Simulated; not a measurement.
## PBE against r2SCAN: Ba, Ba → Eu

Consider Ba in the bcc (W type) structure (space group Im-3m, No. 229; a = 5.020 Å).

(Cell as relaxed with PBE.)

Levels (PAW, earlier PAW set): PBE (420 eV, spin-orbit coupling left out); r2SCAN (500 eV, spin-orbit coupling left out).

Each level relaxes its own structure.

```csv
base,PBE,r2SCAN
volume per atom,63.25 Å³,65.12 Å³
lattice parameter a,5.020 Å,5.069 Å
band gap,zero,zero
```

Perturbation: full substitution Ba → Eu, then cell and atoms are relaxed.

```
quantity                           PBE   r2SCAN
-----------------------------  -------  -------
largest site moment            7.01 μB  7.32 μB
shortest interatomic distance  3.794 Å  3.854 Å
```

PBE's largest site moment lies 0.31 μB below r2SCAN's; PBE's shortest interatomic distance lies 0.060 Å below r2SCAN's (1.6 %). Neither level is exact; r2SCAN is the comparison here, not a measurement.

Other magnetic orders, which the real material may have, were not ruled out. The state of the 4f shell was not checked for lower solutions. No phonon test of stability was made.
